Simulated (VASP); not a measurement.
## GaAs: band gap against strain

GaAs (zinc blende, F-43m, 22.716 Å³/atom and stress up to 0.18 GPa in the relaxed cell, cube axes along x, y and z) under an equal strain ε along x and y, with z held. r2SCAN in VASP (plane waves, PAW), 480 eV, 10×10×10 Γ-centred mesh, Gaussian smearing 0.05 eV; ions are relaxed, or left where forces stay under 0.02 eV/Å, within the symmetry of each cell. Gaps are the smallest on the run's k-mesh, which can miss an edge that lies off it, without spin-orbit coupling; in all rows the valence edge lies at Γ and the conduction edge at Γ.

Here s stands for strain and Eg for gap.

```
strain (%)  gap (eV)
----------  --------
0.00           0.951
0.50           0.852
1.00           0.753
1.50           0.656
3.00               ?
```

Taking a straight line for Eg over the 4 complete rows: Means: s 0.75000, Eg 0.8030. About the means, the sum of products is -0.24600 and the sum of squares of s is 1.2500; the slope is their ratio. Least squares gives Eg = 0.9506 - 0.19680·s. Residuals (row less fit): 0.0004, -0.0002, -0.0008, 0.0006; standard error 0.0008 (degrees of freedom: 2). Over these rows the gap moves by -19.68 ± 0.07 eV per unit strain.

Question: What does the fit predict for Eg at s = 3.00, and how far is the calculated value from it?

Answer: Eg = 0.9506 - 0.19680 × 3.0 = 0.3602 eV. The calculation gives 0.372 eV, 0.0118 eV above the prediction (2.0 % of the range of Eg in the table once this row is filled in). The row lies outside the fitted rows, so this is an extrapolation. From the scatter of the fitted rows alone, a prediction at this place has a standard error of 0.0018 eV, so the miss is 6.6 times that.

A polynomial of degree 2 through the 6 other runs of the series gives 0.372 there, so most of the miss is curvature that the fit leaves out. Spin-orbit coupling is left out, which can shift this property for GaAs. Rows are the converged runs of the series near zero and its far end; series whose fitted rows scatter by over a few per cent of the range, as at a crossing or softening among them, aren't shown in this form, nor equations of state whose B0' disagrees with the runs' pressures. Most that stay on the fit to the last digits aren't either.
